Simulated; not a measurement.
Take C in the diamond structure (space group Fd-3m, No. 227) as the base.

```yaml
crystal:
  lattice:
    - [0.00000, 1.78579, 1.78579]
    - [1.78579, 0.00000, 1.78579]
    - [1.78579, 1.78579, 0.00000]
  atoms:
    - { symbol: C, position: [0.00000, 0.00000, 0.00000] }
    - { symbol: C, position: [0.25000, 0.25000, 0.25000] }
```

Cartesian axes are those of the cell as printed.

Method: DFT with PBE, PAW potentials and a 420 eV plane-wave cutoff, scalar-relativistic without spin-orbit coupling.

Strains are applied to the cell and any free atomic positions relax; under biaxial strain the out-of-plane vector relaxes too.

One change was made to it. Results:

The band gap falls by 0.19 eV, from 4.13 eV to 3.94 eV; the energy increases by 9.4 meV/atom.

Which of these changes matches the shifts?
A) biaxial strain −3.00 %, plane normal [001], relaxed out of plane
B) biaxial strain +0.50 %, plane normal [001], relaxed out of plane
C) biaxial strain −1.50 %, plane normal [001], relaxed out of plane
D) biaxial strain −0.50 %, plane normal [001], relaxed out of plane

C, biaxial strain −1.50 %, plane normal [001], relaxed out of plane. For comparison, the energy relative to the base in the other runs: biaxial strain −3.00 %, plane normal [001], relaxed out of plane gives +39 meV/atom; biaxial strain −0.50 %, plane normal [001], relaxed out of plane gives +1.0 meV/atom; biaxial strain +0.50 %, plane normal [001], relaxed out of plane gives +1.0 meV/atom.

Whether these cells are dynamically stable was not tested.
